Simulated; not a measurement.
Take BP in the zinc blende structure (space group F-43m, No. 216; a = 4.520 Å) as the base. Axes: x, y, z lie along the cube axes.

All numbers come from PBEsol, no SOC.

It is then changed as follows: the cell is compressed by 3.00 % along z with no lateral relaxation; the atoms relax in the strained cell.

Predict the stress tensor and what it implies for the stiffness.

Stress of the strained cell less that of the base (GPa, compression positive):
```
   2.81    0.00    0.00
   0.00    2.81    0.00
   0.00    0.00   10.72
```

Then −Δσ_ii/ε with ε = -0.0300 gives secant stiffness values (nonlinear terms included at this strain): C33 ≈ 357 GPa, C13 ≈ 94 GPa and C23 ≈ 94 GPa.

As a check, the harmonic strain energy −½ V₀ Δσ:ε is 12 meV/atom; the computed energy rise is 11 meV/atom.

No phonon test of stability was made.
